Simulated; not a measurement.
Density of states of a (101) slab of HfC (cut from a parent of space group no. 225; 16 atoms in the cell).

```
HfC
1.0
    4.62965     0.00000     0.00000
    0.00000     6.54731     0.00000
    0.00000     0.00000    20.91540
Hf C
8 8
Direct
  0.00000   0.80357   0.46083
  0.50000   0.55357   0.38249
  0.00000   0.30357   0.46083
  0.50000   0.05357   0.38249
  0.00000   0.30357   0.61751
  0.50000   0.05357   0.53917
  0.00000   0.80357   0.61751
  0.50000   0.55357   0.53917
  0.00000   0.05357   0.38249
  0.50000   0.30357   0.46083
  0.00000   0.55357   0.38249
  0.50000   0.80357   0.46083
  0.00000   0.55357   0.53917
  0.50000   0.80357   0.61751
  0.00000   0.05357   0.53917
  0.50000   0.30357   0.61751
```

Method of the run: PBE, PAW files (plane waves).

SCF settings: basis.ecutwfc = 30.9 Ry; kpoints.mp_grid.grid = 4 3 1; hamiltonian.xc = pbe; hamiltonian.pseudopotentials = {kind: paw} (the program's default PAW files); scf.occupations.method = fermi_dirac; scf.occupations.width = 0.0073 Ry. Keys of the DOS step: output.dos.nscf_kmesh.grid = 6 5 1.

The starting cell comes from a database of computed structures (which also holds hypothetical and non-ambient phases and stackings), without a prior relaxation at this level. The slab is cut from that crystal, and its faces are unrelaxed. Its lattice was rescaled in the plane by a random factor within 2.5 % of one. Spin-orbit coupling is off. Spin polarisation is off, though cut faces can carry moments; the slab shows no gap.

Total DOS (both spins), as means of the tabulated values in each energy bin; the zero is the program's Fermi level or highest filled level, and the curve is cut to this window:

| E (eV) | states/eV/cell |
|---|---|
| -7.80 | 0.00 |
| -7.40 | 0.00 |
| -7.00 | 0.00 |
| -6.60 | 0.00 |
| -6.20 | 0.00 |
| -5.80 | 0.00 |
| -5.40 | 2.08 |
| -5.00 | 4.78 |
| -4.60 | 5.09 |
| -4.20 | 6.84 |
| -3.80 | 8.89 |
| -3.40 | 5.26 |
| -3.00 | 12.2 |
| -2.60 | 18.6 |
| -2.20 | 16.4 |
| -1.80 | 8.49 |
| -1.40 | 7.69 |
| -1.00 | 7.65 |
| -0.60 | 9.21 |
| -0.20 | 6.40 |
| 0.20 | 11.6 |
| 0.60 | 7.95 |
| 1.00 | 7.91 |

The two bins that meet at zero hold 6.40 and 11.6 states/eV/cell, so the slab is metallic; fine detail there hangs on the coarse 6 5 1 mesh.

Keys are those of the program.
